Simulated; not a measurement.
**How the chemistry of the join moves the hole barrier: tetragonal MoSi2 (1 1 0) on silicon (0 0 1)**

Periodic stacks without vacuum, tetragonal MoSi2 (1 1 0) on silicon (0 0 1); both interfaces of a cell carry the change, in one in-plane cell and from one registry, and each cell is one relaxation from one start. Barriers are from the Fermi level to the substrate's bulk edges by the potential line-up, at PBE, whose gaps run too small. 3 further cells gave no line-up that passed the checks and are left out.

Plane-wave PAW runs of the program, PBE at 420 eV, without spin–orbit coupling or a Hubbard term. The relaxations are without spin polarisation. The cells are models built for this series, cut from the relaxed bulk crystals, not measured interface structures.

```json
[
 {"interface": "as cut", "hole barrier (eV)": "0.24", "electron barrier (eV)": "0.37", "shift of the hole barrier (eV)": "0", "Pauling electronegativity of the guest": "–"},
 {"interface": "C on 3 of 6 substrate sites at each interface", "hole barrier (eV)": "0.03", "electron barrier (eV)": "0.58", "shift of the hole barrier (eV)": "-0.21", "Pauling electronegativity of the guest": "2.55"},
 {"interface": "Al on 3 of 6 substrate sites at each interface", "hole barrier (eV)": "0.03", "electron barrier (eV)": "0.58", "shift of the hole barrier (eV)": "-0.21", "Pauling electronegativity of the guest": "1.61"},
 {"interface": "Ga on 3 of 6 substrate sites at each interface", "hole barrier (eV)": "0.06", "electron barrier (eV)": "0.55", "shift of the hole barrier (eV)": "-0.18", "Pauling electronegativity of the guest": "1.81"},
 {"interface": "B on 3 of 6 substrate sites at each interface", "hole barrier (eV)": "0.14", "electron barrier (eV)": "0.47", "shift of the hole barrier (eV)": "-0.10", "Pauling electronegativity of the guest": "2.04"},
 {"interface": "P on 3 of 6 substrate sites at each interface", "hole barrier (eV)": "0.36", "electron barrier (eV)": "0.25", "shift of the hole barrier (eV)": "+0.12", "Pauling electronegativity of the guest": "2.19"},
 {"interface": "As on 3 of 6 substrate sites at each interface", "hole barrier (eV)": "0.44", "electron barrier (eV)": "0.17", "shift of the hole barrier (eV)": "+0.20", "Pauling electronegativity of the guest": "2.18"},
 {"interface": "Sb on 3 of 6 substrate sites at each interface", "hole barrier (eV)": "0.46", "electron barrier (eV)": "0.14", "shift of the hole barrier (eV)": "+0.22", "Pauling electronegativity of the guest": "2.05"},
 {"interface": "P on 6 of 6 substrate sites at each interface", "hole barrier (eV)": "0.52", "electron barrier (eV)": "0.09", "shift of the hole barrier (eV)": "+0.28", "Pauling electronegativity of the guest": "2.19"}
]
```

Shifts are against the cell as cut, whose hole barrier is 0.24 eV. They span -0.21 to +0.28 eV: 4 changes lower it by about 0.1 eV or more, and 4 raise it as much.

Guests on substrate sites: A least-squares line of the shift against the guest's electronegativity has the slope +0.14 eV per unit and gives 5 % of the variance over these 7 cells, so this descriptor alone doesn't order them.
